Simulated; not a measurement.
**BN (R3m, No. 160, layered, 2 atoms in the primitive cell; a and c are those of the hexagonal cell, which is three times as large and spans three layers; start mp-13150; a measured phase of this formula has another space group): properties by level of theory**

```json
[
 {"level (code)": "LDA", "lattice parameter a (Å)": "(withheld)", "c axis length (Å)": "(withheld)"},
 {"level (code)": "PBE", "lattice parameter a (Å)": "2.512", "c axis length (Å)": "12.854"},
 {"level (code)": "PBE-D3(BJ)", "lattice parameter a (Å)": "2.506", "c axis length (Å)": "(withheld)"},
 {"level (code)": "HSE06", "lattice parameter a (Å)": "(withheld)", "c axis length (Å)": "(withheld)"}
]
```

**Question.** Some entries are withheld; supply them.

**Answer.** 
- LDA, lattice parameter a (Å): 2.489
- LDA, c axis length (Å): 9.682
- PBE-D3(BJ), c axis length (Å): 9.887
- HSE06, lattice parameter a (Å): 2.495
- HSE06, c axis length (Å): 12.139

Caveats: the relaxation could not lower the start's symmetry, so the cell can be a saddle point above a distorted one (PBE, PBE-D3(BJ), HSE06). The program's density-functional and Hartree–Fock values are scalar-relativistic unless marked +SOC, with PAW data made under PBE.

A start named mp-… is a Materials Project structure, which need not be a measured phase.
